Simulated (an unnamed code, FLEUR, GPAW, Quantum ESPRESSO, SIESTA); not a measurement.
# One structure in several programs: NiS (P6_3/mmc, 4 atoms in the cell)

Self-consistent single point, at a second geometry (lattice scaled by 0.98). First geometry:

```
CELL_PARAMETERS angstrom
      3.41116     0.00000     0.00000
     -1.70558     2.95415     0.00000
      0.00000     0.00000     5.14014
ATOMIC_POSITIONS crystal
  Ni 0.00000 0.00000 0.50000
  Ni 0.00000 0.00000 0.00000
  S  0.33333 0.66667 0.75000
  S  0.66667 0.33333 0.25000
```

Shared settings, as the unnamed code writes them: kpoints.mp_grid.grid = 15 15 9; scf.occupations.method = fermi_dirac; scf.occupations.width = 0.1 eV. Potentials and cutoffs stand in the table.

```csv
code,model,ΔF from the first geometry (meV/atom),pressure (GPa),cutoff
Quantum ESPRESSO,"PBEsol, PSlibrary ultrasoft (PBE) pseudopotentials",16.4,8.40,50 Ry
GPAW,"PBEsol, GPAW PAW datasets PBEsol (made by gpaw-setup)",22.1,10.41,850 eV
FLEUR,"PBEsol, all-electron FLAPW (FLEUR), scalar-relativistic valence",16.2,–,Kmax 3.7 1/bohr
unnamed code,"PBEsol, PAW files made with PBE",12.3,7.98,default
SIESTA,"GGA PBEsol, numerical atomic orbitals DZP, PseudoDojo PBEsol standard norm-conserving potentials (rewritten from UPF to PSML)",8.6,7.35,grid 400 Ry
```

For Quantum ESPRESSO (by 0.6 GPa) the energy change implies a higher mean pressure, against the two pressures, than for the other programs: a sign of finite-basis (Pulay) stress.

A dash marks a value that a program does not give, or that is left out as unsure.

All the programs ran without spin polarisation, so the values are for non-magnetic NiS; a magnetic state, if there is one, cannot be reached.

The spread over the programs that give each value: ΔF from the first geometry within 13.5 meV/atom; pressure within 3.06 GPa.

SIESTA uses small atom-centred bases, whose incompleteness enters pressures, forces and empty levels differently from a plane-wave cutoff. FLEUR treats all electrons, but the usual bases taken here (sphere radii, linearisation, local orbitals, empty states) were not tested for convergence, so the values are no reference for the others. The unnamed code's pressure is given at a fixed set of plane waves, as the other plane-wave codes print theirs; with its correction for the finite basis it is 8.06 GPa. In the pressure, GPAW (by 2.01) and SIESTA (by 1.05) lie more than 1 GPa from the median of the plane-wave programs.

The starting cell comes from a database of computed structures (which also holds hypothetical and non-ambient phases and stackings), without a prior relaxation at this level. Its lattice was rescaled by a random factor within 2.5 % of one. For this run, on top of that: lattice scaled by 0.98.

Keys are those of the unnamed code.
